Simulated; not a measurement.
Consider InP in the wurtzite structure (space group P6_3mc, No. 186; a model cell, its experimental status unchecked).

InP is modelled in the hexagonal space group P6₃mc (No. 186), the wurtzite structure, Pearson symbol hP4. Lattice parameters: a = 4.207 Å, b = 4.207 Å, c = 6.903 Å, α = 90.00°, β = 90.00°, γ = 120.00°. In on 2b sees 4 P at 2.578–2.587 Å (tetrahedral). P on 2b sees 4 In at 2.578–2.587 Å (tetrahedral). (Neighbours: up to the widest gap in distance over summed covalent radii, below 1.35, at either atom; cation-cation and far metal-metal contacts left out.)

All numbers come from plane-wave PAW DFT at the PBE level (unnamed code 420 eV), no SOC, earlier PAW set.

Its conduction minimum is a single valley at Γ with mass 0.044 mₑ.

Perturbation: 0.529 electrons added to each cell, a density of 5.0×10^21 cm⁻³, with a uniform compensating background at fixed cell and a 300 K Fermi–Dirac width.

Problem. Where would a parabolic band put the Fermi level, and where does the calculation put it?

Solution. k_F = (3π²n)^(1/3) = 0.529 Å⁻¹, so ħ²k_F²/2m = 24 eV above the band edge at zero temperature. The calculation gives 1.45 eV (to 0.05 eV): the band is strongly non-parabolic or higher valleys fill at this density.

Carriers are added with a uniform compensating background; total energy and stress of such cells depend on the potential's zero and are not compared; many-body gap narrowing is missing at this level. Masses are band curvatures over ±0.01 Å⁻¹ around the edge. Whether these cells are dynamically stable was not tested. This is not the structure that InP has at room temperature and ambient pressure.
